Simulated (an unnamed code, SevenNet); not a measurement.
For LiAlO2 (R-3m, No. 166, 4 atoms in the cell; start mp-8001; the layered α phase, of the α-NaFeO2 type), the machine-learned potential SevenNet-l3i5 (trained on PBE and PBE+U data) gives:

```
Quantity                           Value
------------------------------  --------
equilibrium lattice constant a   2.827 Å
c axis length                   14.392 Å
```

### Question
What does r²SCAN (PAW; the unnamed code) give for the same quantities?

### Answer

- lattice constant a: 2.796 Å (shrinks by 1.1 %)
- lattice parameter c: 14.157 Å (drops by 1.6 %)

Changes are worked out from the printed values.

Unless a cell is named, each level is at its own relaxed cell (SevenNet-l3i5 8.30, r²SCAN 7.99 Å³/atom).

Caveats: the relaxation could not lower the start's symmetry, so the cell can be a saddle point above a distorted one (SevenNet-l3i5). The unnamed code's density-functional and Hartree–Fock values are scalar-relativistic unless marked +SOC, with PAW data made under PBE.

A start named mp-… is a Materials Project structure, which need not be a measured phase.
